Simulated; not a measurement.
A geometry from early in the relaxation of the (100) surface of zinc-blende CuI in its 1x1 cell (cut with top plane I, bottom plane I), relaxed from an ideal cut (the real face may reconstruct), outermost plane spacing 1.52 Å in the ideal cut (one of several cuts of this face), with 1 I a cell over the bulk's ratio.

Host crystal: zinc-blende CuI, with a band gap (PBE, scalar-relativistic without spin-orbit coupling).

```
CELL_PARAMETERS angstrom
      4.29921     0.00000     0.00000
      0.00000     4.29921     0.00000
      0.00000     0.00000    28.50000
ATOMIC_POSITIONS crystal
  I  0.00000 0.50000 0.29004
  Cu 0.50000 0.50000 0.33883
  I  0.50000 0.00000 0.39400
  Cu 0.00000 0.00000 0.44637
  I  0.00000 0.50000 0.50000
  Cu 0.50000 0.50000 0.55363
  I  0.50000 0.00000 0.60600
  Cu 0.00000 0.00000 0.66117
  I  0.00000 0.50000 0.70996
```

Slab: 9 atoms, Cu4I5, 12.2 Å thick at the start; k 6x6x1, smearing 0.025 eV, dipole-corrected; one frame; held to the start's symmetry, so lower structures may exist; spin-polarised from one start with parallel moments (other orders not tried), no spin-orbit, no U.

Problem. Which of the free atoms feel forces over three tenths of the largest in PBE, and what are they?

Solution. 

```json
[
 {"atom": "I3", "Fx (eV/Å)": "0.00", "Fy": "0.00", "Fz": "0.16"},
 {"atom": "I7", "Fx (eV/Å)": "0.00", "Fy": "0.00", "Fz": "-0.16"},
 {"atom": "Cu2", "Fx (eV/Å)": "0.00", "Fy": "0.00", "Fz": "-0.13"},
 {"atom": "Cu8", "Fx (eV/Å)": "0.00", "Fy": "0.00", "Fz": "0.13"}
]
```
